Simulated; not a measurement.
A self-consistent single point of TaAs (I4_1md, 4 atoms in the cell) with the unnamed code.

Level of theory: LDA (PW92), PAW files made with PBE (plane waves; the unnamed code).

```yaml
crystal:
  lattice:
    - [-1.69599, 1.69599, 5.77992]
    - [1.69599, -1.69599, 5.77992]
    - [1.69599, 1.69599, -5.77992]
  atoms:
    - { symbol: Ta, position: [0.49997, 0.99997, 0.50000] }
    - { symbol: Ta, position: [0.74997, 0.74997, 0.00000] }
    - { symbol: As, position: [0.08263, 0.58263, 0.50000] }
    - { symbol: As, position: [0.33263, 0.33263, 0.00000] }
```

Reference input (self-consistent single point, DFT, PBE, plane waves, PAW files): kpoints.mp_grid.grid = 8 8 8; hamiltonian.xc = pbe; hamiltonian.pseudopotentials = {kind: paw} (the program's default PAW files); scf.occupations.method = gaussian; scf.occupations.width = 0.0073 Ry. This run's input differs from it in these lines:

Unnamed-code input:
```diff
@@ -13,3 +13,3 @@
 hamiltonian:
-  xc: pbe
+  xc: lda
   pseudopotentials: { paw: { folder: ./paw }, kind: paw }
```

The program printed (abridged):

```
SCF iter   1: F=—  HF=-28917.079442 eV  |F-HF|=—  |Δ(HF+E_count)|=         —  Δρ=4.31e-2  dr2=1.38e0  ethr=3.10e-3  ⟨swp⟩=5.1  Hψ=7474  notcnv=0
all-band conjugate gradients solve this SCF's bands
preconditioner: auto → Kerker (q_TF=auto, 2.651 Å⁻¹)
SCF iter   2: F=—  HF=-28916.767691 eV  |F-HF|=—  |Δ(HF+E_count)|=   3.12e-1  Δρ=2.55e-2  dr2=4.83e-1  ethr=2.47e-3  ⟨swp⟩=2.0  Hψ=2737  notcnv=0  defer=85
   [... lines left out ...]
SCF iter   5: F=—  HF=-28916.594113 eV  |F-HF|=—  |Δ(HF+E_count)|=   3.75e-4  Δρ=5.39e-4  dr2=2.34e-4  ethr=5.02e-6  ⟨swp⟩=3.0  Hψ=3499  notcnv=0  defer=85
SCF iter   6: F=—  HF=-28916.594031 eV  |F-HF|=—  |Δ(HF+E_count)|=   8.17e-5  Δρ=8.61e-5  dr2=4.70e-6  ethr=4.17e-7  ⟨swp⟩=2.0  Hψ=3455  notcnv=0  defer=85
SCF iter   7: F=—  HF=-28916.594032 eV  |F-HF|=—  |Δ(HF+E_count)|=   5.00e-7  Δρ=2.27e-5  dr2=2.49e-7  ethr=8.40e-9  ⟨swp⟩=2.0  Hψ=3550  notcnv=0  defer=84
SCF iter   8: F=-28916.594032 eV  HF=-28916.594032 eV  |F-HF|=6.10e-9  |Δ(HF+E_count)|=   9.75e-8  Δρ=3.53e-6  dr2=9.07e-9  ethr=1.79e-10  ⟨swp⟩=9.0  Hψ=8948  notcnv=0
SCF 1 converged in 8 iterations: F = -28916.594032 eV  dr2 = 9.07e-9
Free energy (F): -28916.594032 eV
Internal energy: -28916.589300 eV  (E = F + TS)
E sigma→0 (E₀):  -28916.591666 eV
Entropy (-TS):   -0.004732 eV (-1.183 meV/atom)
Fermi energy:    17.194032 eV
--- Forces (eV/Å), atoms counted from 1 ---
  atom   1  Ta     0.00000000    -0.00000000     0.04177758
  atom   2  Ta    -0.00000000    -0.00000000     0.04177758
  atom   3  As     0.00000000    -0.00000000    -0.04177841
  atom   4  As    -0.00000000     0.00000000    -0.04177841
--- Stress (GPa, compression-positive) ---
        1.246983       0.000000      -0.000000
        0.000000       1.246983       0.000000
       -0.000000       0.000000       0.414548
  P = ⅓ Tr σ = 0.9695 GPa (9.695 kbar)
  The stress holds the Pulay correction. Without it, at fixed plane waves, as pw.x and ABINIT print it: P = 0.9354 GPa
```

The run converged in 8 iterations. Against the reference run the pressure goes from 11.56 to 0.97 GPa and the largest force goes from 0.050 to 0.042 eV/Å.

The starting cell comes from a database of computed structures (which also holds hypothetical and non-ambient phases and stackings), without a prior relaxation at this level. Its lattice was rescaled by a random factor within 2.5 % of one. Spin polarisation is off. The unnamed code's pressure includes its estimate of the finite-basis (Pulay) stress.
